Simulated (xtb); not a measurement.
xtb 6.7.1, GFN1-xTB: Ta(NtBu)(OH)(OMe)2 (C[O][Ta]([OH])(=[N]C(C)(C)C)[O]C), 27 atoms. The geometry is a generated start, not checked to be a minimum at this level.

```
Item                       Value
-----------------  -------------
run flags                 --grad
method                  GFN1-xTB
--acc                1 (default)
--etemp (K)        300 (default)
basis functions               82
valence electrons             68
```

```xyz
27

Ta     1.1836    -0.3499     1.2811
N     -0.2159     0.2734     0.3547
C     -1.2953     0.6462    -0.4840
C     -2.6192     0.4813     0.2855
C     -1.1271     2.1144    -0.9181
C     -1.3079    -0.2595    -1.7299
H     -3.4670     0.7415    -0.3435
H     -2.7160    -0.5498     0.6149
H     -2.6116     1.1241     1.1615
H     -1.9530     2.4253    -1.5530
H     -1.0908     2.7502    -0.0376
H     -0.1930     2.2242    -1.4621
H     -2.1242     0.0112    -2.3949
H     -0.3632    -0.1585    -2.2578
H     -1.4231    -1.2952    -1.4209
O      0.8782     0.2704     3.0951
H      0.1636     0.7449     3.5192
O      1.2693    -2.2221     1.2140
C      0.7134    -3.4286     0.8222
H      0.3868    -3.3762    -0.2263
H      1.4517    -4.2344     0.9212
H     -0.1559    -3.6714     1.4493
O      2.7817     0.3534     0.5521
C      3.3425     1.1780    -0.4122
H      2.7352     2.0844    -0.5428
H      4.3565     1.4712    -0.1126
H      3.4008     0.6516    -1.3749
```

Charge 0 and multiplicity 1 are set for this test and not shown to be the ground state.

One run each on 1 thread. Values of broydamp tried: 0.02, 0.05, 0.1, 0.2, 0.4 (default), 0.6, 0.8, 1.

Question: How does the count of SCC iterations change with broydamp, and where is it least?

Answer: Fewest SCC iterations, within one of each other: 0.2 with 12, 0.4 (default) with 11, 0.6 with 12. The count rises to 21 at 0.02. All converge to one solution.

```json
[
 {"broydamp": "0.02", "SCC iterations": "21", "end": "same solution"},
 {"broydamp": "0.05", "SCC iterations": "18", "end": "same solution"},
 {"broydamp": "0.1", "SCC iterations": "16", "end": "same solution"},
 {"broydamp": "0.2", "SCC iterations": "12", "end": "same solution"},
 {"broydamp": "0.4 (default)", "SCC iterations": "11", "end": "same solution"},
 {"broydamp": "0.6", "SCC iterations": "12", "end": "same solution"},
 {"broydamp": "0.8", "SCC iterations": "14", "end": "same solution"},
 {"broydamp": "1", "SCC iterations": "14", "end": "same solution"}
]
```
